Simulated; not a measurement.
CdTe (R3m), the program with PBE with spin-orbit coupling, rigid bands: Condition of this run: uniaxial stress along [111] of -0.5 GPa (compression positive) (the target of the relaxation). band gap 0.46 eV, N_c = 3.47e17 cm⁻³ and N_v = 9.26e18 cm⁻³ at 300 K, conductivity masses of 0.0637 mₑ (electrons) and 0.494 mₑ (holes). Take k_BT = 0.02585 eV.

Question: What built-in voltage has an abrupt junction with N_A = 1e16 and N_D = 1e17 cm⁻³, all dopants ionised?

Answer: V_bi = E_g/e − (k_BT/e) ln(N_c N_v/(N_A N_D)) = 0.46 − 0.02585 × 8.08 = 0.25 V. It follows the computed gap one for one.

Question: What thermal injection velocity √(2k_BT/πm) limits a ballistic channel?

Answer: 2.13e7 cm/s for electrons and 7.65e6 cm/s for holes, a ratio of √(m_h/m_e) = 2.78, for dilute carriers.

Question: Find the intrinsic carrier density and the intrinsic Fermi level.

Answer: n_i = √(N_c N_v) exp(−E_g/2k_BT) = 1.79e18 × exp(−8.90) = 2.5e14 cm⁻³. The level lies (k_BT/2) ln(N_v/N_c) = 42 meV from mid-gap (positive towards the conduction band). Each 0.1 eV added to the gap lowers n_i by a factor of 6.9.

Rigid, parabolic bands with the computed gap; masses take one relaxation time for all states. Geometry: cell and atoms relaxed with PBEsol.
